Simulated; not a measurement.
Step 3 of the relaxation of O on the F site in rock-salt LiF, charge +1: positions (Å) and forces (eV/Å). All values below come from PBE, PAW (plane waves to 420 eV). 2×2×2 shifted k-points, spin-polarised from a moment of 2 μB. The relaxation began from the geometry relaxed at the charge before, with small random moves.

```
64
Lattice="8.1365 0.0000 0.0000 0.0000 8.1365 0.0000 0.0000 0.0000 8.1365" Properties=species:S:1:pos:R:3:forces:R:3 pbc="T T T"
Li    -0.0562     0.0978    -0.0295    0.1365   -0.1862   -0.2438
Li     0.0152     2.2234     1.9317   -0.0747   -0.1559    0.1381
Li     2.2847     0.0106     2.0973   -0.3171   -0.0700   -0.1309
Li     2.0455     2.0777    -0.0226   -0.0171   -0.1563    0.0724
O     -0.0004     0.0318     2.1061   -0.0123    0.0461   -0.1183
F     -0.0062     2.0789    -0.0222   -0.0130    0.0056    0.0131
F      1.9615     0.0184     0.1034    0.1594    0.0421   -0.1608
F      2.0249     2.0151     2.0280    0.0037    0.0479   -0.0007
Li     0.0494    -0.1089     4.1111   -0.0666    0.1107    0.3860
Li    -0.0024     2.0442     6.1330    0.0335   -0.1385   -0.0535
Li     2.0384    -0.0036     6.0988   -0.1013    0.0024    0.0531
Li     2.0657     2.0403     4.0811   -0.1014   -0.1077   -0.0741
F      0.0029    -0.0008     6.1091   -0.0150    0.0147   -0.0167
F      0.0133     1.9048     3.9237    0.0255    0.2121    0.1659
F      2.0483    -0.0213     4.0574    0.0487   -0.0008    0.0736
F      2.0260     2.0178     6.0966    0.0357    0.0967   -0.0103
Li    -0.0074     4.0763    -0.0363    0.0243    0.0893    0.0672
Li    -0.0213     5.9211     2.1424    0.1129    0.1273   -0.2056
Li     2.0587     4.0721     2.0442   -0.0410    0.0344   -0.0141
Li     2.0543     6.0943     0.0107   -0.1824    0.1616    0.1181
F      0.0004     4.0715     2.0396   -0.0093   -0.0202    0.0156
F     -0.0125     6.1882     0.1148   -0.0371   -0.1526   -0.1176
F      2.0242     4.0840     0.0212    0.0459   -0.0115   -0.0744
F      2.0001     6.1417     2.0695    0.1012   -0.1466    0.0488
Li     0.0050     4.0672     4.1097    0.0151   -0.0388   -0.0682
Li     0.0000     6.0810     6.0967   -0.0014    0.1442    0.0980
Li     2.0498     4.0675     6.1083   -0.0750   -0.0032    0.0176
Li     2.0618     6.0582     4.1133   -0.0259    0.0996   -0.0982
F      0.0003     4.0592     6.1011   -0.0106   -0.0213   -0.0160
F      0.0106     6.0517     4.1031   -0.0181   -0.0097   -0.0180
F      2.0316     4.0466     4.0614    0.0354   -0.0041    0.0875
F      2.0266     6.1115     6.1301    0.0564   -0.0878   -0.0233
Li     4.0741     0.0061    -0.0581   -0.0595    0.0192    0.1161
Li     4.0667     2.1034     2.0239    0.0401   -0.1460   -0.0099
Li     5.8580    -0.0109     1.9912    0.3067    0.0806    0.0755
Li     6.0793     2.0782    -0.0334    0.0149   -0.1110    0.1139
F      4.0708    -0.0023     2.0380    0.0114   -0.0073    0.0022
F      4.0623     2.0303     0.0069    0.0105    0.0950   -0.0968
F      6.1038     0.0126     0.0241   -0.0626    0.0175   -0.0599
F      6.1329     1.9961     2.0012   -0.1163    0.1631   -0.0161
Li     4.0753    -0.0119     4.1385    0.0227   -0.0113   -0.1125
Li     4.0729     2.0648     6.1004   -0.0265   -0.1368    0.0055
Li     6.1028     0.0011     6.1178    0.0984   -0.0365   -0.0304
Li     6.0873     2.0412     4.0713    0.1233   -0.1722   -0.1553
F      4.0686    -0.0020     6.1088    0.0182    0.0036   -0.0034
F      4.0805     2.0109     4.0494   -0.0026    0.0905    0.0870
F      6.1688    -0.0220     3.9806   -0.1593   -0.0418    0.1553
F      6.1136     2.0157     6.0837   -0.0313    0.0986   -0.0033
Li     4.0697     4.0823    -0.0294   -0.0304   -0.0213    0.1042
Li     4.0728     6.0333     2.0516   -0.0535    0.1493    0.0050
Li     6.0792     4.0684     2.0313    0.0415   -0.0518   -0.0038
Li     6.0691     6.0870    -0.0013    0.1643    0.1172    0.0459
F      4.0711     4.0696     2.0368    0.0062    0.0068    0.0080
F      4.0592     6.1223     0.0257    0.0294   -0.0917   -0.0694
F      6.1061     4.0836     0.0128   -0.0549   -0.0081   -0.0850
F      6.1245     6.1269     2.0490   -0.0242   -0.0633    0.0170
Li     4.0750     4.0520     4.1042   -0.0083    0.0074   -0.1021
Li     4.0718     6.0656     6.1144   -0.0033    0.1383   -0.0050
Li     6.0909     4.0591     6.1027    0.0714    0.0319   -0.0003
Li     6.0933     6.0498     4.0935    0.0201    0.1639   -0.0344
F      4.0707     4.0642     6.1059    0.0105    0.0002   -0.0052
F      4.0773     6.1008     4.0698    0.0139   -0.1025    0.0776
F      6.1165     4.0450     4.0527   -0.0263   -0.0006    0.0791
F      6.1120     6.1141     6.1132   -0.0599   -0.1040   -0.0100
```

The cell's energy here lies 0.16 eV above the relaxed end, reached after 11 steps.
